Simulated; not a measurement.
BP (F-43m), PBEsol with spin-orbit coupling, rigid bands run with an electronic-structure code: Condition of this run: hydrostatic pressure 10 GPa (the target of the relaxation). band gap 1.02 eV, N_c = 4.38e19 cm⁻³ and N_v = 2.55e19 cm⁻³ at 300 K, conductivity masses of 0.335 mₑ (electrons) and 0.429 mₑ (holes). Take k_BT = 0.02585 eV.

Task: What built-in voltage has an abrupt junction with N_A = 1e17 and N_D = 1e17 cm⁻³, all dopants ionised?

Result: V_bi = E_g/e − (k_BT/e) ln(N_c N_v/(N_A N_D)) = 1.02 − 0.02585 × 11.62 = 0.72 V. It follows the computed gap one for one.

Task: What thermal injection velocity √(2k_BT/πm) limits a ballistic channel?

Result: 9.30e6 cm/s for electrons and 8.21e6 cm/s for holes, a ratio of √(m_h/m_e) = 1.13, for dilute carriers.

Task: A film of it is 5 nm thick. Estimate the confinement energies in an infinite well.

Result: ħ²π²/(2m t²) = 0.376 eV·nm²/(m/mₑ × t²) gives 44.9 meV for electrons and 35.1 meV for holes, so the gap would widen to about 1.10 eV. Finite barriers and nonparabolic bands lower this, and with several valleys or bands the heaviest mass along the normal sets the lowest level, not this average.

Rigid, parabolic bands with the computed gap; masses take one relaxation time for all states.
